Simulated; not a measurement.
For TaN (P-6m2, No. 187, 2 atoms in the cell; start mp-1459; a measured phase of this formula has another space group), PBE (PAW) gives:

```
Quantity                          Value
------------------------------  -------
equilibrium lattice constant a  2.950 Å
c axis length                   2.898 Å
```

Problem. What does r²SCAN (plane waves, PAW) give for the same quantities?

Solution. 
- lattice constant a: 2.936 Å (decreases by 0.5 %)
- lattice parameter c: 2.885 Å (falls by 0.4 %)

Changes are worked out from the printed values.

Unless a cell is named, each level is at its own relaxed cell (PBE 10.92, r²SCAN 10.77 Å³/atom).

Levels without +SOC leave out spin–orbit coupling, which shifts energies and cells of such heavy elements.

Caveats: the relaxation could not lower the start's symmetry, so the cell can be a saddle point above a distorted one (PBE, r²SCAN). The program's density-functional and Hartree–Fock values are scalar-relativistic unless marked +SOC, with PAW data made under PBE.

A start named mp-… is a Materials Project structure, which need not be a measured phase.
